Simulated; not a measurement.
A 63-atom cell of Ti vacancy + O on the C site in rock-salt TiC, charge 0, off equilibrium (a step of a relaxation). All values below come from PBE, PAW (plane waves to 420 eV). 4×4×4 shifted k-points, no spin polarisation. The relaxation began from host sites. No random moves were made, so the site's symmetry is held.

```
63
Lattice="8.666 0.000 0.000 0.000 8.666 0.000 0.000 0.000 8.666" Properties=species:S:1:pos:R:3 pbc="T T T"
Ti     0.000     2.169     2.151
Ti     2.169     0.000     2.151
Ti     2.151     2.151    -0.003
O      0.000     0.000     2.284
C      0.000     2.206     0.005
C      2.206     0.000     0.005
C      2.159     2.159     2.162
Ti     0.000     0.000     4.395
Ti     0.000     2.143     6.509
Ti     2.143     0.000     6.509
Ti     2.167     2.167     4.330
C      0.000     0.000     6.485
C      0.000     2.163     4.323
C      2.163     0.000     4.323
C      2.163     2.163     6.500
Ti     0.000     4.333    -0.002
Ti     0.000     6.497     2.151
Ti     2.165     4.333     2.164
Ti     2.151     6.515    -0.003
C      0.000     4.333     2.163
C      0.000     6.460     0.005
C      2.164     4.333    -0.002
C      2.159     6.508     2.162
Ti     0.000     4.333     4.330
Ti     0.000     6.523     6.509
Ti     2.166     4.333     6.496
Ti     2.167     6.499     4.330
C      0.000     4.333     6.497
C      0.000     6.503     4.323
C      2.166     4.333     4.329
C      2.163     6.503     6.500
Ti     4.333     0.000    -0.002
Ti     4.333     2.165     2.164
Ti     6.497     0.000     2.151
Ti     6.515     2.151    -0.003
C      4.333     0.000     2.163
C      4.333     2.164    -0.002
C      6.460     0.000     0.005
C      6.508     2.159     2.162
Ti     4.333     0.000     4.330
Ti     4.333     2.166     6.496
Ti     6.523     0.000     6.509
Ti     6.499     2.167     4.330
C      4.333     0.000     6.497
C      4.333     2.166     4.329
C      6.503     0.000     4.323
C      6.503     2.163     6.500
Ti     4.333     4.333    -0.002
Ti     4.333     6.501     2.164
Ti     6.501     4.333     2.164
Ti     6.515     6.515    -0.003
C      4.333     4.333     2.165
C      4.333     6.502    -0.002
C      6.502     4.333    -0.002
C      6.508     6.508     2.162
Ti     4.333     4.333     4.329
Ti     4.333     6.500     6.496
Ti     6.500     4.333     6.496
Ti     6.499     6.499     4.330
C      4.333     4.333     6.497
C      4.333     6.500     4.329
C      6.500     4.333     4.329
C      6.503     6.503     6.500
```

Which atoms (counted from 1) feel the largest forces, and how much energy is released by the end of this relaxation?


```json
[
 {"atom": "Ti8", "Fx": "0.00", "Fy": "0.00", "Fz": "-0.44", "size (eV/Å)": "0.44"},
 {"atom": "C12", "Fx": "0.00", "Fy": "0.00", "Fz": "-0.42", "size (eV/Å)": "0.42"}
]
```
Relaxation lowers the energy by 0.036 eV.
